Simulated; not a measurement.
Troubleshooting the program: a failed run on Ag₂SnHgSe₄ (I-4, 8 atoms in the cell). The aim is a self-consistent single point with DFT, PBE, plane waves, default PAW files.

Cell that was meant: a = 7.4368 Å, b = 7.4368 Å, c = 7.4368 Å, α = 131.86°, β = 131.86°, γ = 70.44°.

Part of the input:

Input:
```yaml
    - { symbol: Se, position: [0.372000, 0.885000, 0.001000] }
    - { symbol: Se, position: [0.884000, 0.371000, 0.999000] }
basis:
  ecutwfc: 65.0
kpoints:
  mp_grid: { grid: [5, 5, 5], shift: [0.5, 0.5, 0.5] }
hamiltonian:
```

Output (repeated stretches shortened):

```
SCF iter   1: F=—  HF=-54261.197296 eV  |F-HF|=—  |Δ(HF+E_count)|=         —  Δρ=1.34e0  dr2=3.50e3  ethr=1.77e-3  ⟨swp⟩=1.0  Hψ=5547  notcnv=0
all-band conjugate gradients solve this SCF's bands
preconditioner: auto → LDOS
SCF iter   2: F=—  HF=-51458.189200 eV  |F-HF|=—  |Δ(HF+E_count)|=    2.80e3  Δρ=2.17e-1  dr2=1.41e2  ethr=1.77e-3  ⟨swp⟩=5.9  Hψ=8215  notcnv=0  defer=66
   [... lines left out ...]
SCF iter   9: F=—  HF=-51375.747901 eV  |F-HF|=—  |Δ(HF+E_count)|=   6.26e-3  Δρ=5.46e-5  dr2=1.16e-5  ethr=4.82e-8  ⟨swp⟩=2.0  Hψ=3123  notcnv=0  defer=69
SCF iter  10: F=—  HF=-51375.747900 eV  |F-HF|=—  |Δ(HF+E_count)|=   1.76e-6  Δρ=1.36e-5  dr2=9.59e-7  ethr=8.52e-9  ⟨swp⟩=1.0  Hψ=1656  notcnv=0  defer=69
SCF iter  11: F=-51375.747899 eV  HF=-51375.747899 eV  |F-HF|=3.24e-8  |Δ(HF+E_count)|=   1.43e-7  Δρ=2.99e-6  dr2=3.99e-8  ethr=7.35e-11  ⟨swp⟩=11.4  Hψ=6449  notcnv=0
Error: refused after 11 iterations: one_centre_occupation = 2.35e0 (threshold 2.00e0); read on the Sn atom at site 3 (counted from 0), in its partial waves of l = 1. The loop had accepted its state. The figure is how many electrons the atom's PAW partial-wave expansion lays in one spin orbital inside its sphere. Of a state that the partial waves describe, at an atom whose sphere does not reach far into another's, it is at most what a level can hold: about one, and more with the corrected tetrahedra; the threshold leaves room over one. Most likely the run has filled a ghost state, a level that the dataset's projectors bind and the atom lacks (a dataset that is sound under one [...]
```

**Question.** Find the mistake and give the fix.

**Answer.** The fault is a basis or grid far too coarse for these potentials. Far below the cutoff that the potentials were made for, the basis cannot represent the orbitals near the nuclei, and energies, forces and above all the stress go wrong. To fix it, restore the cutoff that the potentials need and check convergence. The run ended without a result after 11 iterations.

The sound input it was made from differs as follows (other fixes are possible):
```diff
-  ecutwfc: 65.0
+  ecutwfc: 420.0
```

With that input, the run converged in 8 iterations: free energy E − TS (on the zero of these files) -56896.8001 eV; gap on the k-point mesh 0.32 eV; pressure 1.76 GPa; largest force (vector length) 0.899 eV/Å (DFT, PBE, plane waves, default PAW files).

On the sound input: the starting cell was generated: these elements placed on a structure prototype, without a prior relaxation; it need not be a known phase or ordering of this composition. Spin-orbit coupling is off. The program's pressure includes its estimate of the finite-basis (Pulay) stress. The shifted mesh does not hold Γ, so a gap read on it misses any band edge there.
